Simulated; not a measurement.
Functionals compared on the (001) surface of TaP in its 1x1 cell (cut with top plane Ta, bottom plane P), outermost plane spacing 0.95 Å in the ideal cut, in the program (plane waves, PAW). The structure was relaxed with PBE; the other rows are single points on it, each with its references at the same level. Cutoff 420 eV. The surface energy is the mean of two unlike faces.

Model: 8-atom slab, P4Ta4, 9.5 Å thick at the start (thin: gaps and levels are the slab's own), 11x11x1 mesh, Fermi-Dirac 0.1 eV, dipole correction, all atoms relaxed; start symmetry kept, larger cells not searched; no spin, no spin-orbit, no U. These notes are the PBE run's.

```
functional  surface energy (J/m²)  work function of the top face (eV)  rough cost of the single point
----------  ---------------------  ----------------------------------  ------------------------------
PBE                          2.45                                4.34                               –
LDA                          2.83                                4.59  around 50 core-seconds (rough)
PBEsol                       2.73                                4.42  around 50 core-seconds (rough)
RPBE                         2.28                                4.20  around 50 core-seconds (rough)
```

The program is a code for electronic structure.
